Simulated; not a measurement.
Band offsets of AlP less Si at a (110) junction, both in the zinc blende type on the lattice of Si, plain interfaces, from a 5/13 superlattice relaxed at PBE. Every level ran on that geometry; hybrids on coarser meshes.

Values marked by level come from PBE (plane waves to 420 eV, PAW); HSE06 (plane waves to 420 eV, PAW). Geometries and values that name no level are of the first. Spin–orbit coupling is left out; PBE gaps are too small against experiment. Its k-point mesh 6×5×1, Fermi–Dirac width 0.01 eV. HSE06 ran on meshes of its own (5×4×5, 4×3×1); its edges and gaps are taken over the mesh and over extra points off it, mostly where PBE has its edges.

```
level                     valence offset (eV)  conduction offset (eV)  alignment
------------------------  -------------------  ----------------------  ---------
PBE                                     -0.89                   +0.06          –
HSE06 edges, PBE line-up           (withheld)              (withheld)          –
HSE06                              (withheld)              (withheld)          –
```

Question: Some entries are withheld; supply them.

Answer: 
- HSE06 edges, PBE line-up, valence offset (eV): -1.03
- HSE06 edges, PBE line-up, conduction offset (eV): +0.05
- HSE06, valence offset (eV): -1.02
- HSE06, conduction offset (eV): +0.05

Against the last row, PBE's valence offset differs by +0.13 eV and its conduction offset by +0.01 eV (PBE less that row).
